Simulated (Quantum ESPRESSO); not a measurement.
**Refining one setting for SiP2O7 (P6_3/m, 20 atoms in the cell)**

```cif
data_O14P4Si2
_chemical_formula_sum 'Si2 P4 O14'
_space_group_name_H-M_alt 'P 1'
_space_group_IT_number 1
_cell_length_a 4.71329
_cell_length_b 4.71329
_cell_length_c 11.99709
_cell_angle_alpha 90.000
_cell_angle_beta 90.000
_cell_angle_gamma 120.000
loop_
_space_group_symop_operation_xyz
  'x, y, z'
loop_
_atom_site_label
_atom_site_type_symbol
_atom_site_fract_x
_atom_site_fract_y
_atom_site_fract_z
_atom_site_occupancy
Si1 Si 0.00000 0.00000 0.50000 1
Si2 Si 0.00000 0.00000 0.00000 1
P1 P 0.66667 0.33333 0.37980 1
P2 P 0.33333 0.66667 0.62020 1
P3 P 0.33333 0.66667 0.87980 1
P4 P 0.66667 0.33333 0.12020 1
O1 O 0.26525 0.33033 0.58609 1
O2 O 0.73475 0.66967 0.41391 1
O3 O 0.93492 0.26525 0.08609 1
O4 O 0.06508 0.73475 0.91391 1
O5 O 0.66967 0.93492 0.58609 1
O6 O 0.33033 0.06508 0.41391 1
O7 O 0.73475 0.66967 0.08609 1
O8 O 0.26525 0.33033 0.91391 1
O9 O 0.06508 0.73475 0.58609 1
O10 O 0.93492 0.26525 0.41391 1
O11 O 0.33033 0.06508 0.08609 1
O12 O 0.66967 0.93492 0.91391 1
O13 O 0.66667 0.33333 0.25000 1
O14 O 0.33333 0.66667 0.75000 1
```

Computed with LDA (PZ), GBRV 1.5 ultrasoft (LDA) pseudopotentials (plane waves; Quantum ESPRESSO).

The starting cell comes from a database of computed structures (which also holds hypothetical and non-ambient phases and stackings), without a prior relaxation at this level.

Held fixed: occupations = smearing; smearing = gauss; degauss = 0.0036749 Ry; potentials = {Si: si_lda_v1.uspp.F.UPF, P: p_lda_v1.5.uspp.F.UPF, O: o_lda_v1.2.uspp.F.UPF}; K_POINTS = automatic 4 4 2 0 0 0; conv_thr = 1e-09 Ry; mixing_beta = 0.4. Moved along with it: ecutrho.

ΔF is the free energy per atom less that of the last row (80 Ry).

| ecutwfc | ΔF (meV/atom) | pressure (GPa) | largest force (eV/Å) | gap on the mesh (eV) | plane waves | iterations |
|---|---|---|---|---|---|---|
| 16 Ry | 6498.2 | -230.59 | 1.470 | 5.093 | 1709 | 11 |
| 20 Ry | 2189.8 | -109.99 | 0.988 | 5.988 | 2373 | 11 |
| 24 Ry | 684.6 | -45.89 | 0.495 | 6.141 | 3121 | 12 |
| 28 Ry | 197.5 | -17.04 | 0.453 | 6.192 | 3927 | 10 |
| 32 Ry | 47.7 | -4.85 | 0.461 | 6.215 | 4794 | 10 |
| 36 Ry | 14.3 | -0.81 | 0.455 | 6.224 | 5725 | 10 |
| 40 Ry | 9.9 | 0.06 | 0.453 | 6.224 | 6681 | 10 |
| 46 Ry | 8.4 | -0.08 | 0.451 | 6.224 | 8281 | 10 |
| 52 Ry | 4.8 | -0.18 | 0.450 | 6.225 | 9892 | 10 |
| 60 Ry | 1.63 | -0.01 | 0.449 | 6.226 | 12234 | 10 |
| 70 Ry | 1.06 | 0.06 | 0.448 | 6.226 | 15451 | 10 |
| 80 Ry | 0.00 | -0.05 | 0.448 | 6.226 | 18826 | 10 |

Largest force within 0.02 eV/Å of the last row: from ecutwfc = 28 Ry on; the one before it is off by 0.047 eV/Å. The value it settles on is 0.448 eV/Å at this level of theory and with the other settings as held.

Pressure within 0.5 GPa of the last row: from ecutwfc = 40 Ry on; the one before it is off by 0.76 GPa. The value it settles on is 0.0 GPa at this level of theory and with the other settings as held.

Gaps are taken between levels on the mesh.
